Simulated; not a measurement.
A structure of (BaO)3/(LiBr)17 rock salt (001) superlattice on LiBr off equilibrium:

```yaml
crystal:
  lattice:
    - [3.89616, 0.00000, 0.00000]
    - [0.00000, 3.89616, 0.00000]
    - [0.00000, 0.00000, 55.35500]
  atoms:
    - { symbol: Ba, position: [0.00000, 0.00000, 0.00000] }
    - { symbol: O, position: [0.50000, 0.50000, 0.00000] }
    - { symbol: Ba, position: [0.50000, 0.50000, 0.05131] }
    - { symbol: O, position: [0.00000, 0.00000, 0.05131] }
    - { symbol: Ba, position: [0.00000, 0.00000, 0.10261] }
    - { symbol: O, position: [0.50000, 0.50000, 0.10261] }
    - { symbol: Li, position: [0.50000, 0.50000, 0.15315] }
    - { symbol: Br, position: [0.00000, 0.00000, 0.15315] }
    - { symbol: Li, position: [0.00000, 0.00000, 0.20292] }
    - { symbol: Br, position: [0.50000, 0.50000, 0.20292] }
    - { symbol: Li, position: [0.50000, 0.50000, 0.25269] }
    - { symbol: Br, position: [0.00000, 0.00000, 0.25269] }
    - { symbol: Li, position: [0.00000, 0.00000, 0.30246] }
    - { symbol: Br, position: [0.50000, 0.50000, 0.30246] }
    - { symbol: Li, position: [0.50000, 0.50000, 0.35223] }
    - { symbol: Br, position: [0.00000, 0.00000, 0.35223] }
    - { symbol: Li, position: [0.00000, 0.00000, 0.40200] }
    - { symbol: Br, position: [0.50000, 0.50000, 0.40200] }
    - { symbol: Li, position: [0.50000, 0.50000, 0.45177] }
    - { symbol: Br, position: [0.00000, 0.00000, 0.45177] }
    - { symbol: Li, position: [0.00000, 0.00000, 0.50154] }
    - { symbol: Br, position: [0.50000, 0.50000, 0.50154] }
    - { symbol: Li, position: [0.50000, 0.50000, 0.55131] }
    - { symbol: Br, position: [0.00000, 0.00000, 0.55131] }
    - { symbol: Li, position: [0.00000, 0.00000, 0.60107] }
    - { symbol: Br, position: [0.50000, 0.50000, 0.60107] }
    - { symbol: Li, position: [0.50000, 0.50000, 0.65084] }
    - { symbol: Br, position: [0.00000, 0.00000, 0.65084] }
    - { symbol: Li, position: [0.00000, 0.00000, 0.70061] }
    - { symbol: Br, position: [0.50000, 0.50000, 0.70061] }
    - { symbol: Li, position: [0.50000, 0.50000, 0.75038] }
    - { symbol: Br, position: [0.00000, 0.00000, 0.75038] }
    - { symbol: Li, position: [0.00000, 0.00000, 0.80015] }
    - { symbol: Br, position: [0.50000, 0.50000, 0.80015] }
    - { symbol: Li, position: [0.50000, 0.50000, 0.84992] }
    - { symbol: Br, position: [0.00000, 0.00000, 0.84992] }
    - { symbol: Li, position: [0.00000, 0.00000, 0.89969] }
    - { symbol: Br, position: [0.50000, 0.50000, 0.89969] }
    - { symbol: Li, position: [0.50000, 0.50000, 0.94946] }
    - { symbol: Br, position: [0.00000, 0.00000, 0.94946] }
```

All values below come from PBE (plane waves to 420 eV, PAW). Spin–orbit coupling is left out. Its k-point mesh 6×6×1, Fermi–Dirac width 0.01 eV.

Task: What forces act on the atoms (eV/Å, in the order given), and what is the pressure?

Result: 
```tsv
atom	Fx	Fy	Fz
Ba1	0.000	0.000	2.280
O2	0.000	0.000	-0.103
Ba3	0.000	0.000	0.000
O4	0.000	0.000	0.000
Ba5	0.000	0.000	-2.280
O6	0.000	0.000	0.103
Li7	0.000	0.000	-0.425
Br8	0.000	0.000	2.497
Li9	0.000	0.000	-0.015
Br10	0.000	0.000	-0.006
Li11	0.000	0.000	0.001
Br12	0.000	0.000	0.001
Li13	0.000	0.000	0.000
Br14	0.000	0.000	0.000
Li15	0.000	0.000	0.000
Br16	0.000	0.000	0.000
Li17	0.000	0.000	0.000
Br18	0.000	0.000	0.000
Li19	0.000	0.000	0.000
Br20	0.000	0.000	0.000
Li21	0.000	0.000	0.000
Br22	0.000	0.000	0.000
Li23	0.000	0.000	0.000
Br24	0.000	0.000	0.000
Li25	0.000	0.000	0.000
Br26	0.000	0.000	0.000
Li27	0.000	0.000	0.000
Br28	0.000	0.000	0.000
Li29	0.000	0.000	0.000
Br30	0.000	0.000	0.000
Li31	0.000	0.000	0.000
Br32	0.000	0.000	0.000
Li33	0.000	0.000	0.000
Br34	0.000	0.000	0.000
Li35	0.000	0.000	-0.001
Br36	0.000	0.000	-0.001
Li37	0.000	0.000	0.015
Br38	0.000	0.000	0.006
Li39	0.000	0.000	0.425
Br40	0.000	0.000	-2.497
```

Pressure: 0.64 GPa.
